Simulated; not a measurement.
A computed series for Mg2Si: response to strain

Start from Mg$_{2}$Si (space group Fm-3m, No. 225).

```
CELL_PARAMETERS angstrom
      0.00000     3.18221     3.18221
      3.18221     0.00000     3.18221
      3.18221     3.18221     0.00000
ATOMIC_POSITIONS crystal
  Si 0.00000 0.00000 0.00000
  Mg 0.25000 0.25000 0.25000
  Mg 0.75000 0.75000 0.75000
```

Cartesian axes are those of the cell as printed.

Strains are applied to the cell and any free atomic positions relax; under biaxial strain the out-of-plane vector relaxes too; under stress the whole cell relaxes.

Levels (PAW, earlier PAW set): PBE (420 eV, scalar-relativistic without spin-orbit coupling); r2SCAN (500 eV, scalar-relativistic without spin-orbit coupling).

The base cell above is that of PBE; each level relaxes its own structures.

Notes on the quantities. energy relative to the base: free energy F.

```json
[
 {"case": "biaxial strain −3.83 %, plane normal [001], relaxed out of plane", "energy relative to the base, PBE": "+27 meV/atom", "energy relative to the base, r2SCAN": "+30 meV/atom"},
 {"case": "biaxial strain +2.41 %, plane normal [001], relaxed out of plane", "energy relative to the base, PBE": "+9.6 meV/atom", "energy relative to the base, r2SCAN": "+10 meV/atom"},
 {"case": "biaxial strain −4.44 %, plane normal [110], relaxed out of plane", "energy relative to the base, PBE": "+37 meV/atom", "energy relative to the base, r2SCAN": "+41 meV/atom"},
 {"case": "biaxial strain −2.74 %, plane normal [111], relaxed out of plane", "energy relative to the base, PBE": "+14 meV/atom", "energy relative to the base, r2SCAN": "+15 meV/atom"},
 {"case": "biaxial strain −1.08 %, plane normal [111], relaxed out of plane", "energy relative to the base, PBE": "+2.0 meV/atom", "energy relative to the base, r2SCAN": "+2.2 meV/atom"},
 {"case": "isotropic strain −0.74 %", "energy relative to the base, PBE": "+1.8 meV/atom", "energy relative to the base, r2SCAN": "+2.0 meV/atom"},
 {"case": "isotropic strain +3.99 %", "energy relative to the base, PBE": "+46 meV/atom", "energy relative to the base, r2SCAN": "+49 meV/atom"},
 {"case": "isotropic strain +5.93 %", "energy relative to the base, PBE": "+96 meV/atom", "energy relative to the base, r2SCAN": "+103 meV/atom"},
 {"case": "uniaxial strain ε_xx = +2.38 %", "energy relative to the base, PBE": "+4.3 meV/atom", "energy relative to the base, r2SCAN": "+4.6 meV/atom"},
 {"case": "uniaxial strain ε_zz = +1.50 %", "energy relative to the base, PBE": "+1.7 meV/atom", "energy relative to the base, r2SCAN": "+1.9 meV/atom"},
 {"case": "tensor shear ε_xy = +0.32 %", "energy relative to the base, PBE": "+0.1 meV/atom", "energy relative to the base, r2SCAN": "+0.1 meV/atom"},
 {"case": "uniaxial stress, 5 GPa tension along x", "energy relative to the base, PBE": "+17 meV/atom", "energy relative to the base, r2SCAN": "+15 meV/atom"}
]
```

The two levels differ by at most about 6.5 meV/atom. Near ties aside, they put the cases in the same order.

The mesh was chosen for an insulator and is coarse for the gapless case. Beyond what the load breaks, stability against distortions was not tested. All final runs are without spin polarisation.
